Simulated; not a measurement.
Effect of biaxial strain −0.83 %, plane normal [111], relaxed out of plane on BeS

The reference is BeS in the zinc blende structure (space group F-43m, No. 216; a = 4.838 Å). Axes: x, y, z lie along the cube axes.

Now apply this change: biaxial strain −0.83 %, plane normal [111], relaxed out of plane (Cartesian); in-plane vectors clamped, the third vector and the atoms free.

All numbers come from PBEsol (PAW, spin-orbit coupling left out). Γ-centred 12×12×12 mesh, Fermi–Dirac width 0.05 eV.

```json
[
 {"quantity": "volume per atom", "base": "14.16 Å³", "changed": "13.97 Å³", "shift": "-0.19 Å³"},
 {"quantity": "space group", "base": "F-43m (No. 216)", "changed": "R3m (No. 160)", "shift": "–"},
 {"quantity": "shortest interatomic distance", "base": "3.959 bohr", "changed": "3.936 bohr", "shift": "-0.023 bohr"},
 {"quantity": "energy relative to the base (free energy F)", "base": "0 meV/atom", "changed": "+1.4 meV/atom", "shift": "+1.4 meV/atom"},
 {"quantity": "band gap", "base": "2.91 eV", "changed": "2.84 eV", "shift": "-0.07 eV"},
 {"quantity": "gap character", "base": "–", "changed": "indirect, Γ → F", "shift": "–"},
 {"quantity": "smallest direct gap", "base": "5.54 eV", "changed": "5.40 eV", "shift": "-0.14 eV"},
 {"quantity": "valence-band top at Γ (three highest levels, from the VBM)", "base": "0.00, 0.00, 0.00 eV", "changed": "0.00, 0.00, -0.10 eV", "shift": "–"},
 {"quantity": "out-of-plane strain", "base": "–", "changed": "+0.34 %", "shift": "–"},
 {"quantity": "ratio −ε⊥/ε∥", "base": "–", "changed": "0.40", "shift": "–"},
 {"quantity": "mean in-plane stress (compression positive)", "base": "–", "changed": "+2.0 GPa", "shift": "–"}
]
```

Final structure (turned so that z lies along the plane normal):

```xyz
2
Lattice="3.3926 0.0000 0.0000 1.6963 2.9381 0.0000 1.6963 -0.9794 2.8026" Properties=species:S:1:pos:R:3 pbc="T T T"
Be     0.0000     0.0000     0.0039
S      3.3926     0.0000     2.0981
```

No phonon test of stability was made. Labels are those of the standard path for the cell's own space group.
